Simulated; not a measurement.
**Si₃Ru₂ (Pbcn, No. 60)**

Calculation: r²SCAN (PAW).

Settings: plane-wave cutoff 560 eV, 4×4×6 k mesh (along the axes of the cell as run), Fermi–Dirac smearing 0.01 eV, no spin polarisation, scalar-relativistic PAW data made under PBE.

Cell: relaxed at this level.

```
Item       Result
--------  -------
band gap  0.66 eV
```

Spin–orbit coupling is not included.

Computed values are for the static lattice.

It cost roughly 13 core-minutes of CPU time.
